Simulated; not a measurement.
The structure below was relaxed with the program, r2SCAN, PAW, cutoff 500 eV, no spin-orbit coupling.

```yaml
crystal:
  lattice:
    - [4.66846, 0.00000, 0.00000]
    - [-2.33423, 4.04301, 0.00000]
    - [0.00000, 0.00000, 5.60762]
  atoms:
    - { symbol: Cd, position: [0.66667, 0.33333, 0.75000] }
    - { symbol: Cd, position: [0.33333, 0.66667, 0.25000] }
    - { symbol: Ge, position: [0.66667, 0.33333, 0.25000] }
    - { symbol: Ge, position: [0.33333, 0.66667, 0.75000] }
```

Task: Find the space group and the Wyckoff positions.

Result: Space group P6₃/mmc (No. 194); a = b = 4.6685 Å, c = 5.6076 Å, α = β = 90.00°, γ = 120.00°

```
atom  site  symmetry       x       y       z
----  ----  --------  ------  ------  ------
Cd      2c      -6m2  0.3333  0.6667  0.2500
Ge      2d      -6m2  0.6667  0.3333  0.2500
```

Swap products start from the parent's structure and symmetry; they can be hypothetical, and stability was not tested.
